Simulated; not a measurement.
Zr on the Mo site in bcc Mo

Level of theory: PBE, PAW (plane waves to 420 eV). Set-up: 54-site cell; 4×4×4 shifted k-points; start: the Mo site; not converged in cell size; the relaxation kept the symmetry of the starting site.

Neighbours after relaxation, in Å: of the Zr atom: Mo 2.79, Mo 2.79, Mo 2.79, Mo 2.79, Mo 2.79, Mo 2.79, Mo 2.79, Mo 2.79 (the shell may go on).

Formation energies E_f are those of the neutral cell. Chemical conditions: impurity bounded by its compound with the host (Δμ(Mo) = 0.00 eV, Δμ(Zr) = -0.41 eV, bounded by ZrMo2 (Fd-3m); only phases computed here count, gases as isolated molecules at 0 K). Reference phases: Mo: bcc Mo, Zr: hcp Zr.

```tsv
charge	moment (μB)	point group	largest move off a lattice site (Å)	E_f, impurity bounded by its compound with the host (eV)
0	not spin-polarised	Oh	0.05	0.41
```

Point groups are those of the whole cell at tolerances of 0.03 and 0.1 Å ("near" where only the looser one holds); none is given for unsettled states.

All states together cost roughly 9 core-minutes.
